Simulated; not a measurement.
The parent structure is C in the diamond structure (space group Fd-3m, No. 227; a = 3.5538 Å). Axes: x, y, z lie along the cube axes.

Now apply this change: a pure shear with ε_xy = ε_yx = -0.0201, atoms relaxed at fixed cell.

Levels (PAW): PBEsol (420 eV, no SOC); r2SCAN (500 eV, no spin-orbit coupling); HSE06 (420 eV, no SOC).

At the geometry relaxed with PBEsol, these levels gave the following band gaps, in shuffled order: (a) 3.73 eV, (b) 5.02 eV, (c) 4.10 eV.

Question: Match each gap to its level.

Answer: (a) PBEsol; (b) HSE06; (c) r2SCAN.

Single points use the geometry relaxed with PBEsol. HSE06 was sampled on its mesh, a few special points and the semilocal edge points, so its gap is an upper bound. The cells carry an imposed strain or load. No phonon test of stability was made.
